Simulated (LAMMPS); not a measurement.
LAMMPS 22 Jul 2025, classical MD, BKS: SiO2, 12288 atoms.

```
Quantity                                                                                                    Value
-----------------------------------------------  ----------------------------------------------------------------
task                                                                                                      MD, nve
potential                                                                                                     BKS
copies of the repeat unit                                                                                   8×8×8
shape (slab and sphere leave vacuum in the box)                                                              bulk
steps                                                                                                         200
timestep                                                                                                     1 fs
neighbor skin                                                                                                 2 Å
neigh_modify                                                                            every 1 delay 0 check yes
thermo                                                                                                         50
kspace_style                                                                                                 pppm
pair cutoff                                                                                                  12 Å
newton                                                                                               on (default)
atom_modify sort (bins of 2 Å where set)                                                           1000 (default)
comm_style                                                                                        brick (default)
box                                                                                          58.4 × 58.4 × 58.4 Å
start                                            generated ideal β-cristobalite lattice, warmed in an untimed run
```

All runs start from one configuration, warmed at this fixed volume for 1000 steps under a thermostat at 900 K. The reference run has a mean temperature of 904 K and a mean pressure of -1.0 GPa.

The reference run has kspace_accuracy = 1e-08, kspace_modify order 7; it is not itself proven converged. One run each, on a shared machine, so no times are given.

Measured:

```
setting                                                            k-space grid  energy against the reference  difference in forces on 48 atoms (largest component)
-----------------------------------------------------------------  ------------  ----------------------------  ----------------------------------------------------
the reference                                                       120×120×120                             —                                                     —
kspace_accuracy = 1e-06, kspace_modify order 5 diff ik (default)    100×100×100              +0.0047 meV/atom                                           0.021 meV/Å
kspace_accuracy = 1e-05, kspace_modify order 5 diff ik (default)       60×60×60               +0.055 meV/atom                                            0.20 meV/Å
kspace_accuracy = 0.0001, kspace_modify order 5 diff ik (default)      36×36×36                +0.64 meV/atom                                             3.8 meV/Å
kspace_accuracy = 0.001, kspace_modify order 5 diff ik (default)       24×24×24                 +4.7 meV/atom                                             7.5 meV/Å
kspace_accuracy = 0.1, kspace_modify order 5 diff ik (default)            6×6×6                +1300 meV/atom                                             580 meV/Å
```

Task: How far does the result lie from the reference with kspace_accuracy = 0.01, kspace_modify order 5 diff ik (default)?

Result: k-space grid: 15×15×15; energy against the reference: +43 meV/atom; difference in forces on 48 atoms (largest component): 43 meV/Å. Total energies are compared; such shifts often cancel in part in energy differences. Energies and forces are those of the first step; by LAMMPS's own estimate the reference reaches a relative force accuracy of 4e-07.
